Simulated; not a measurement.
A computed series for Ti: response to strain

Consider Ti in the hcp (Mg type) structure (space group P6_3/mmc, No. 194; relaxed with 0.1 eV smearing).

```xyz
2
Lattice="2.9395 0.0000 0.0000 -1.4697 2.5457 0.0000 0.0000 0.0000 4.6539" Properties=species:S:1:pos:R:3 pbc="T T T"
Ti     0.0000     1.6971     3.4904
Ti     1.4697     0.8486     1.1635
```

Cartesian axes are those of the cell as printed.

Strains are applied to the cell and any free atomic positions relax; under biaxial strain the out-of-plane vector relaxes too; under stress the whole cell relaxes.

Calculations: PBE, no spin-orbit coupling, earlier PAW set.

Notes on the quantities. energy relative to the base: free energy F; pressure: mean of the normal stresses, compression positive.

| change | energy relative to the base | volume per atom | pressure | space group |
|---|---|---|---|---|
| base | 0 meV/atom | 17.41 Å³ | 0.0 GPa | P6_3/mmc (No. 194) |
| biaxial strain −2.47 %, plane normal [001], relaxed out of plane | – | 16.91 Å³ | 3.4 GPa | P6_3/mmc (No. 194) |
| biaxial strain −1.05 %, plane normal [001], relaxed out of plane | – | 17.20 Å³ | 1.4 GPa | P6_3/mmc (No. 194) |
| isotropic strain +0.76 % | +3.1 meV/atom | 17.81 Å³ | -2.4 GPa | P6_3/mmc (No. 194) |
| isotropic strain +0.77 % | +3.2 meV/atom | 17.82 Å³ | -2.5 GPa | P6_3/mmc (No. 194) |
| uniaxial strain ε_xx = +4.31 % | +15 meV/atom | 18.16 Å³ | -4.3 GPa | Cmcm (No. 63) |
| uniaxial strain ε_yy = −1.14 % | +1.2 meV/atom | 17.21 Å³ | 1.3 GPa | Cmcm (No. 63) |
| uniaxial strain ε_zz = −1.57 % | … | 17.14 Å³ | … | P6_3/mmc (No. 194) |
| uniaxial strain ε_zz = +4.51 % | +19 meV/atom | 18.20 Å³ | -4.5 GPa | P6_3/mmc (No. 194) |
| uniaxial stress, 2 GPa compression along x | +1.9 meV/atom | 17.31 Å³ | – | Cmcm (No. 63) |

Task: Some entries are withheld; estimate them.

Result: 
- uniaxial strain ε_zz = −1.57 %, energy relative to the base: +2.6 meV/atom
- uniaxial strain ε_zz = −1.57 %, pressure: 1.8 GPa

Stability under load was not tested beyond the relaxation. All final runs are without spin polarisation.
